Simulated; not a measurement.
## ZrN (model structure, within 0.1 Å of P6₃/mmc, No. 194, 8 atoms in the cell): equilibrium volume per atom by level of theory

No measured value is used here.

```json
[
 {"level (code)": "PBE", "value (Å³/atom)": "12.62"},
 {"level (code)": "PBEsol", "value (Å³/atom)": "12.27"},
 {"level (code)": "PBE-D3(BJ)", "value (Å³/atom)": "12.33"}
]
```

The program's density-functional and Hartree–Fock values are scalar-relativistic unless marked +SOC, with PAW data made under PBE.

A model structure was made by putting elements into a prototype or built by hand; it is no filed structure, need not be a known phase, and can be a saddle point held by its symmetry.

The program is a quantum-chemistry and plane-wave code.
